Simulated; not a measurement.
# Stackings of Zr-slab on MoS2

Shifts are of the upper layer in fractions of its own cell; each row is held in its registry by symmetry or ends near it. The vacuum step is the top level less the bottom one. The lower layer is one MoS2 sheet (trigonal-prismatic, 1H), the upper a slab of four Zr layers; both are strained to one cell.

Level of all geometries and values: PBE+D3(BJ) (plane waves to 420 eV, PAW). Scalar-relativistic, without spin–orbit coupling; the runs are not spin-polarised. A dipole correction is on.

```csv
registry and contact,space group,spacing (Å),energy over the lowest (meV/Å²),vacuum step (eV)
"antiparallel, shifted by (1/3,2/3), started at 2.9 Å; facing atoms over hollows or bridges",P3m1,2.02,70.7,-0.59
"antiparallel, shifted by (2/3,1/3), started at 2.9 Å; facing atoms over hollows or bridges",P3m1,1.77,10.0,-0.48
"parallel, no shift, started at 2.9 Å; facing atoms over hollows or bridges",P3m1,1.79,0.0,-0.48
"parallel, shifted by (1/3,2/3), started at 2.9 Å; facing Zr atop S",P3m1,2.62,76.0,-0.55
"parallel, shifted by (2/3,1/3), started at 2.9 Å; facing atoms over hollows or bridges",P3m1,(withheld),71.2,-0.63
```

### Question
Complete the blanks.

### Answer

- parallel, shifted by (2/3,1/3), started at 2.9 Å; facing atoms over hollows or bridges, spacing (Å): 1.95
